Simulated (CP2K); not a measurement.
## A short convergence ladder for AgF (Fm-3m, 2 atoms in the cell)

```xyz
2
Lattice="3.4698 0.0000 0.0000 1.7349 3.0049 0.0000 1.7349 1.0016 2.8331" Properties=species:S:1:pos:R:3 pbc="T T T"
Ag     0.0000     0.0000     0.0000
F      3.4698     2.0033     1.4165
```

Base method: LDA (Pade form), GPW, DZVP-MOLOPT-SR-GTH basis, GTH-PADE potentials (GTH_POTENTIALS) run with CP2K.

Base settings: CUTOFF = 550 Ry; REL_CUTOFF = 50 Ry; SMEAR/METHOD = GAUSSIAN; SIGMA = 0.1 eV; KPOINTS/SCHEME = MONKHORST-PACK 5 5 5; XC_FUNCTIONAL = PADE; Ag/BASIS_SET = DZVP-MOLOPT-SR-GTH; Ag/POTENTIAL = GTH-PADE-q11; F/BASIS_SET = DZVP-MOLOPT-SR-GTH; F/POTENTIAL = GTH-PADE-q7.

**Zone-centre phonons against the cutoff**

In this ladder: EPS_SCF = 1e-08; EXTRAPOLATION = USE_GUESS; DX = 0.01 bohr.

The mesh stays at the base's, so the ladder's end is converged at best in this setting alone.

Frequencies are those of the unrelaxed cell, without the LO-TO term of polar crystals.

Only quantities that move along the ladder and can be compared are tabulated.

| CUTOFF | highest zone-centre frequency (cm⁻¹) |
|---|---|
| 280 Ry | 543.0 |
| 380 Ry | 87.2 |
| 550 Ry | 280.8 |
| 820 Ry | 247.3 |

Coarsest CUTOFF that holds the highest zone-centre frequency within 10 cm⁻¹: not settled: the last two steps still differ by 33 cm⁻¹, over half the tolerance, so the ladder does not show it.

On the base run: the starting cell comes from a database of computed structures (which also holds hypothetical and non-ambient phases and stackings), without a prior relaxation at this level. Its lattice was rescaled by up to half a per cent. Values carry the incompleteness of an atom-centred basis. In the base run, with a pressure of about -5 GPa the cell is away from its equilibrium volume at this level. The run gives no clean gap (levels at the Fermi energy touch, overlap or are partly filled at this smearing), which alone does not show that the compound is a metal. Without a gap this mesh is coarse (it stands for a supercell whose shortest vector is 17 Å).
